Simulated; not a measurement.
**C49 TiSi2 (0 1 0) on silicon (0 0 1), As on 2 of 4 substrate sites at each interface (film strained to the substrate, started from cuts of the bulks and a machine-learned relaxation; slabs Si44As4 and Ti20Si40, which can lie off the formulas)**

A periodic stack without vacuum, C49 TiSi2 (0 1 0) on silicon (0 0 1), As on 2 of 4 substrate sites at each interface (film strained to the substrate, started from cuts of the bulks and a machine-learned relaxation; slabs Si44As4 and Ti20Si40, which can lie off the formulas): substrate slab Si44As4, film Ti20Si40, surface cells [[2, 0], [2, 2]] and [[-1, 2], [-2, -1]], film strained by -3.3 and -2.5 %, outermost planes Si/Si and Si/Si as cut, which need not be the usual terminations and can put a slab off its formula.

The start was prepared with a machine-learned potential, and the result is one local minimum, with the in-plane cell held and forces under 0.04 eV/Å; the film can end far from its bulk form.

These are PBE (plane waves to 420 eV, PAW) values and carry that method's errors. No spin–orbit coupling; the runs are not spin-polarised; PBE gaps are too small against experiment. Its k-point mesh 4×4×1, Fermi–Dirac width 0.05 eV.

interface area: 59.8 Å²
period: 31.28 Å
heights between the nearest atoms of the two slabs at the two interfaces: 1.35 and 1.36 Å
Si–Si contacts across the interfaces within 1.22 times the sum of covalent radii: 6, mean 2.42 Å
As–Ti contacts across the interfaces within 1.22 times the sum of covalent radii: 4, mean 2.93 Å
As–Si contacts across the interfaces within 1.22 times the sum of covalent radii: 4, mean 2.43 Å
Si–Ti contacts across the interfaces within 1.22 times the sum of covalent radii: 4, mean 2.84 Å
hole barrier (PBE): 0.51 eV
electron barrier (PBE): 0.09 eV

```yaml
crystal:
  lattice:
    - [7.73566, 0.00007, -0.04039]
    - [0.00012, 7.73565, 0.04054]
    - [0.15834, 1.77603, 31.29118]
  atoms:
    - { symbol: Si, position: [0.01569, 0.00104, 0.07618] }
    - { symbol: Si, position: [0.53217, 0.99844, 0.07443] }
    - { symbol: Si, position: [0.03613, 0.49131, 0.07697] }
    - { symbol: Si, position: [0.50870, 0.47831, 0.07930] }
    - { symbol: As, position: [0.27321, 0.01080, 0.03200] }
    - { symbol: Si, position: [0.77420, 0.08392, 0.03002] }
    - { symbol: Si, position: [0.27430, 0.50798, 0.02900] }
    - { symbol: As, position: [0.77177, 0.42621, 0.04006] }
    - { symbol: Si, position: [0.77745, 0.21950, 0.16374] }
    - { symbol: Si, position: [0.27563, 0.21471, 0.16679] }
    - { symbol: Si, position: [0.77314, 0.72062, 0.16355] }
    - { symbol: Si, position: [0.27468, 0.72343, 0.16156] }
    - { symbol: Si, position: [0.03335, 0.23234, 0.12168] }
    - { symbol: Si, position: [0.52043, 0.22219, 0.12278] }
    - { symbol: Si, position: [0.01866, 0.73610, 0.11869] }
    - { symbol: Si, position: [0.52853, 0.73238, 0.11785] }
    - { symbol: Si, position: [0.02405, 0.94473, 0.25227] }
    - { symbol: Si, position: [0.52510, 0.94659, 0.25179] }
    - { symbol: Si, position: [0.02464, 0.44860, 0.25038] }
    - { symbol: Si, position: [0.52588, 0.45021, 0.25081] }
    - { symbol: Si, position: [0.27361, 0.95285, 0.20879] }
    - { symbol: Si, position: [0.77554, 0.95893, 0.20784] }
    - { symbol: Si, position: [0.27602, 0.46317, 0.20692] }
    - { symbol: Si, position: [0.77445, 0.45896, 0.20696] }
    - { symbol: Si, position: [0.77447, 0.17731, 0.33832] }
    - { symbol: Si, position: [0.27562, 0.18016, 0.33897] }
    - { symbol: Si, position: [0.77574, 0.67433, 0.33955] }
    - { symbol: Si, position: [0.27434, 0.66983, 0.33787] }
    - { symbol: Si, position: [0.02587, 0.18888, 0.29481] }
    - { symbol: Si, position: [0.52410, 0.18940, 0.29463] }
    - { symbol: Si, position: [0.02284, 0.68250, 0.29517] }
    - { symbol: Si, position: [0.52726, 0.68546, 0.29537] }
    - { symbol: Si, position: [0.03360, 0.90711, 0.42445] }
    - { symbol: Si, position: [0.52082, 0.89767, 0.42327] }
    - { symbol: Si, position: [0.01910, 0.40730, 0.42778] }
    - { symbol: Si, position: [0.52863, 0.40300, 0.42869] }
    - { symbol: Si, position: [0.27570, 0.91198, 0.37934] }
    - { symbol: Si, position: [0.77792, 0.91661, 0.38224] }
    - { symbol: Si, position: [0.27507, 0.41628, 0.38486] }
    - { symbol: Si, position: [0.77319, 0.41341, 0.38311] }
    - { symbol: As, position: [0.77215, 0.05841, 0.50650] }
    - { symbol: Si, position: [0.27478, 0.13538, 0.51752] }
    - { symbol: Si, position: [0.77450, 0.71126, 0.51604] }
    - { symbol: As, position: [0.27352, 0.64046, 0.51411] }
    - { symbol: Si, position: [0.03676, 0.14209, 0.46960] }
    - { symbol: Si, position: [0.50877, 0.13008, 0.46728] }
    - { symbol: Si, position: [0.01598, 0.65243, 0.46982] }
    - { symbol: Si, position: [0.53240, 0.64902, 0.47157] }
    - { symbol: Ti, position: [0.41853, 0.47462, 0.94706] }
    - { symbol: Ti, position: [0.82533, 0.26930, 0.94958] }
    - { symbol: Ti, position: [0.22458, 0.06813, 0.94776] }
    - { symbol: Ti, position: [0.62122, 0.86838, 0.94756] }
    - { symbol: Ti, position: [0.02227, 0.66957, 0.94675] }
    - { symbol: Ti, position: [0.72226, 0.60213, 0.81871] }
    - { symbol: Ti, position: [0.12137, 0.40222, 0.81867] }
    - { symbol: Ti, position: [0.52286, 0.20258, 0.81910] }
    - { symbol: Ti, position: [0.92260, 0.00276, 0.81874] }
    - { symbol: Ti, position: [0.32243, 0.80260, 0.81810] }
    - { symbol: Si, position: [0.42239, 0.50678, 0.79929] }
    - { symbol: Si, position: [0.82218, 0.30714, 0.79897] }
    - { symbol: Si, position: [0.22242, 0.10780, 0.79907] }
    - { symbol: Si, position: [0.62248, 0.90775, 0.79943] }
    - { symbol: Si, position: [0.02208, 0.70723, 0.79949] }
    - { symbol: Si, position: [0.72184, 0.56533, 0.97096] }
    - { symbol: Si, position: [0.13054, 0.36113, 0.97226] }
    - { symbol: Si, position: [0.52016, 0.17097, 0.96429] }
    - { symbol: Si, position: [0.92259, 0.95912, 0.97056] }
    - { symbol: Si, position: [0.31800, 0.76678, 0.98551] }
    - { symbol: Si, position: [0.52202, 0.68645, 0.88418] }
    - { symbol: Si, position: [0.92368, 0.48607, 0.88408] }
    - { symbol: Si, position: [0.32243, 0.28653, 0.88387] }
    - { symbol: Si, position: [0.72229, 0.08590, 0.88468] }
    - { symbol: Si, position: [0.12221, 0.88517, 0.88405] }
    - { symbol: Si, position: [0.62288, 0.38619, 0.88439] }
    - { symbol: Si, position: [0.02261, 0.18568, 0.88440] }
    - { symbol: Si, position: [0.42177, 0.98537, 0.88389] }
    - { symbol: Si, position: [0.82214, 0.78625, 0.88430] }
    - { symbol: Si, position: [0.22260, 0.58645, 0.88412] }
    - { symbol: Ti, position: [0.52281, 0.72564, 0.72717] }
    - { symbol: Ti, position: [0.92254, 0.52567, 0.72755] }
    - { symbol: Ti, position: [0.32241, 0.32514, 0.72817] }
    - { symbol: Ti, position: [0.72219, 0.12504, 0.72756] }
    - { symbol: Ti, position: [0.12134, 0.92505, 0.72760] }
    - { symbol: Ti, position: [0.62097, 0.45607, 0.59868] }
    - { symbol: Ti, position: [0.02207, 0.25686, 0.59955] }
    - { symbol: Ti, position: [0.41820, 0.06178, 0.59925] }
    - { symbol: Ti, position: [0.82497, 0.85784, 0.59670] }
    - { symbol: Ti, position: [0.22426, 0.65559, 0.59850] }
    - { symbol: Si, position: [0.51965, 0.76686, 0.58208] }
    - { symbol: Si, position: [0.92231, 0.55823, 0.57567] }
    - { symbol: Si, position: [0.31790, 0.37343, 0.56067] }
    - { symbol: Si, position: [0.72156, 0.16450, 0.57545] }
    - { symbol: Si, position: [0.13008, 0.96103, 0.57429] }
    - { symbol: Si, position: [0.62243, 0.42093, 0.74687] }
    - { symbol: Si, position: [0.02203, 0.22042, 0.74679] }
    - { symbol: Si, position: [0.42237, 0.01987, 0.74701] }
    - { symbol: Si, position: [0.82213, 0.82013, 0.74732] }
    - { symbol: Si, position: [0.22240, 0.62077, 0.74721] }
    - { symbol: Si, position: [0.42157, 0.54095, 0.66239] }
    - { symbol: Si, position: [0.82199, 0.34208, 0.66197] }
    - { symbol: Si, position: [0.22243, 0.14213, 0.66218] }
    - { symbol: Si, position: [0.62271, 0.94202, 0.66190] }
    - { symbol: Si, position: [0.02241, 0.74150, 0.66189] }
    - { symbol: Si, position: [0.72211, 0.64185, 0.66162] }
    - { symbol: Si, position: [0.12209, 0.44079, 0.66225] }
    - { symbol: Si, position: [0.52190, 0.24221, 0.66209] }
    - { symbol: Si, position: [0.92352, 0.04169, 0.66219] }
    - { symbol: Si, position: [0.32223, 0.84204, 0.66242] }
```
